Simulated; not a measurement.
The reference is TiNi in the orthorhombic Cmcm (B33, CrB-type) structure, a computed phase and not the observed B2 austenite or B19′ martensite (4 atoms a cell; not spin-polarised; relaxed with 0.1 eV smearing).

```
TiNi
1.0
    2.88426     0.00000     0.00003
    0.00000     3.97343     0.00000
   -1.44117     0.00000     4.64052
Ti Ni
2 2
Direct
  0.64336   0.75000   0.78684
  0.35664   0.25000   0.21316
  0.91552   0.75000   0.33094
  0.08448   0.25000   0.66906
```

Cartesian axes are those of the cell as printed.

Calculations: plane-wave PAW DFT at the PBEsol level (unnamed code 420 eV), no spin-orbit coupling.

Now apply this change: the cell is stretched by 4.48 % along z with no lateral relaxation; the atoms relax in the strained cell.

Stress of the strained cell less that of the base (GPa, compression positive):
```
   -4.3     0.0     0.0
    0.0    -5.4     0.0
    0.0     0.0   -10.3
```

**Question.** Which secant stiffness values (nonlinear terms included at this strain) does this give?

**Answer.** With tension counted positive, σ_ii/ε with ε = 0.0448: C33 ≈ 230 GPa, C13 ≈ 97 GPa and C23 ≈ 120 GPa.

As a check, the harmonic strain energy ½ V₀ σ:ε is 19 meV/atom; the computed energy rise is 20 meV/atom.

Both cells use a Γ-centred 20 × 14 × 12 k-mesh. Relaxations keep the symmetry of their start, so a distortion to a lower symmetry or another phase is not found. The cell may lie outside the range where this phase exists. Run without spin polarisation: TiNi.
